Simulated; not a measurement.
A geometry from early in the relaxation of H2O on the 1x1 (111) surface of fcc Pt, one in a 2x2 cell, started at the site 'hollow Pt-Pt-Pt over Pt at depth 4.6 Å'.

```yaml
crystal:
  lattice:
    - [5.61443, 0.00000, 0.00000]
    - [-2.80721, 4.86224, 0.00000]
    - [0.00000, 0.00000, 26.00000]
  atoms:
    - { symbol: Pt, position: [0.16667, 0.33333, 0.36788] }
    - { symbol: Pt, position: [0.16667, 0.83333, 0.36788] }
    - { symbol: Pt, position: [0.66667, 0.33333, 0.36788] }
    - { symbol: Pt, position: [0.66667, 0.83333, 0.36788] }
    - { symbol: Pt, position: [0.33333, 0.16667, 0.45642] }
    - { symbol: Pt, position: [0.33333, 0.66667, 0.45642] }
    - { symbol: Pt, position: [0.83333, 0.16667, 0.45642] }
    - { symbol: Pt, position: [0.83333, 0.66667, 0.45642] }
    - { symbol: Pt, position: [0.99960, 0.99981, 0.54166] }
    - { symbol: Pt, position: [0.00124, 0.49881, 0.54181] }
    - { symbol: Pt, position: [0.49989, 0.99919, 0.54162] }
    - { symbol: Pt, position: [0.49971, 0.49967, 0.54174] }
    - { symbol: Pt, position: [0.16410, 0.33267, 0.62903] }
    - { symbol: Pt, position: [0.16220, 0.82493, 0.62744] }
    - { symbol: Pt, position: [0.67559, 0.33671, 0.62729] }
    - { symbol: Pt, position: [0.66577, 0.83221, 0.62941] }
    - { symbol: O, position: [0.33054, 0.17115, 0.72089] }
    - { symbol: H, position: [0.52155, 0.32867, 0.71349] }
    - { symbol: H, position: [0.36051, 0.01152, 0.71355] }
```

Model: 19-atom slab, 6.9 Å thick at the start under the adsorbate (thin: gaps and levels are the slab's own), 6x6x1 mesh, Fermi-Dirac 0.1 eV, dipole correction, one frame; no symmetry held; no spin, no spin-orbit, no U.

Problem. Which of the free atoms feel forces over three tenths of the largest in PBE with D3(BJ) dispersion run with an electronic-structure code, and what are they? Held atoms (counted from 1): 1, 2, 3, 4, 5, 6, 7, 8.

Solution. 

```json
[
 {"atom": "O17", "Fx (eV/Å)": "1.42", "Fy": "0.03", "Fz": "0.13"},
 {"atom": "H19", "Fx (eV/Å)": "-0.80", "Fy": "0.73", "Fz": "0.27"},
 {"atom": "H18", "Fx (eV/Å)": "-0.77", "Fy": "-0.67", "Fz": "0.27"}
]
```
